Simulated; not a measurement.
**Si (diamond structure), cut as [110] fin, 1.50 nm by 8.51 nm, 4 periods a cell, H-ended**

The numbers are results of PBE, support functions at accuracy medium on the grid of 420 eV (PAW), not measurements.

Basis: localised support functions (accuracy medium) on a full density matrix. k-points: zone centre alone; occupations: fixed; spin polarisation not allowed. Spin-orbit coupling is left out.

 The period along the axis is held at the bulk value.

Levels round the gap, from the highest filled one. The participation number counts the atoms that a level spreads over, the last column its weight on the ending and the atoms that carry it.

```tsv
level	E (eV)	participation number	weight
filled, level 2265	[?]	476	0.10
filled, level 2266	-0.10	572	0.07
filled, level 2267	-0.09	573	0.12
filled, level 2268	-0.08	592	0.18
filled, level 2269	-0.08	389	0.12
filled, level 2270	-0.07	636	0.12
filled, level 2271	-0.07	665	0.12
filled, level 2272	0.00	634	0.11
empty, level 2273	[?]	662	0.09
empty, level 2274	1.02	627	0.08
empty, level 2275	1.07	571	0.04
empty, level 2276	1.08	583	0.06
empty, level 2277	1.15	548	0.05
empty, level 2278	1.15	570	0.04
empty, level 2279	1.21	625	0.21
empty, level 2280	[?]	529	0.04
```

Problem. Complete the blanks.

Solution. 
- empty, level 2273, E (eV): 0.97
- empty, level 2280, E (eV): 1.22
- filled, level 2265, E (eV): -0.11
